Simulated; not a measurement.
The reference is SnSe2 in the CdI2 type structure (space group P-3m1, No. 164; a = 3.794 Å, c = 5.742 Å; layered, stacked along the Cartesian z axis). Axes: x lies along a and z along c of the hexagonal cell.

Level of theory: PBEsol-D3(BJ)/PAW, spin-orbit coupling left out, earlier PAW set.

Strains are applied to the cell and any free atomic positions relax; under biaxial strain the out-of-plane vector relaxes too; under stress the whole cell relaxes.

One change was made to it. Results:

The shortest interatomic distance decreases by 0.3 pm (270.4 pm → 270.1 pm); the band gap is still zero.

Question: Which of these changes matches the shifts?
(A) uniaxial stress, 1 GPa tension along x
(B) biaxial strain −4.57 %, plane normal [001], relaxed out of plane
(C) isotropic strain −2.36 %

Answer: A, uniaxial stress, 1 GPa tension along x. For comparison, the shortest interatomic distance in the other runs: biaxial strain −4.57 %, plane normal [001], relaxed out of plane gives 266.0 pm; isotropic strain −2.36 % gives 267.5 pm.

The mesh was chosen for an insulator and is coarse for the gapless case. Beyond what the load breaks, stability against distortions was not tested. The final runs are not spin-polarised. Gaps under 0.05 eV, about the width of the smearing, are given as zero. The zero or small gap of SnSe2 can change with the level of theory.
